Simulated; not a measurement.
**Effect of pressure 1.5 GPa on cubic anti-perovskite Mn3GeN**

Start from Mn₃GeN in the anti-perovskite structure (space group Pm-3m, No. 221; a = 3.7162 Å; ferromagnetic; an idealised cubic cell of a known nitride, with tetragonal distortions not tried).

Now apply this change: a hydrostatic pressure of 1.5 GPa.

Level of theory: DFT with PBEsol, PAW potentials and a 420 eV plane-wave cutoff, without spin-orbit coupling. Γ-centred 13×13×13 mesh, Fermi–Dirac width 0.05 eV.

```csv
quantity,base,changed,shift
volume per atom,10.26 Å³,10.21 Å³,-0.057 Å³
lattice parameter a,7.023 bohr,7.010 bohr,-0.013 bohr
enthalpy H = E + PV relative to the base's energy,–,+0.10 eV/atom,–
band gap,zero,zero,–
magnetic state,ferromagnetic,ferromagnetic,–
largest site moment,0.65 μB,0.64 μB,-0.01 μB
```

Final structure:

```
Mn3GeN
1.0
    3.70932     0.00000     0.00000
    0.00000     3.70932     0.00000
    0.00000     0.00000     3.70932
Ge N Mn
1 1 3
Direct
  0.00000   0.00000   0.00000
  0.50000   0.50000   0.50000
  0.00000   0.50000   0.50000
  0.50000   0.50000   0.00000
  0.50000   0.00000   0.50000
```

Other magnetic orders, which the real material may have, were not ruled out. Load acts through the strain it causes; cell and atoms are relaxed under it. No phonon test of stability was made.
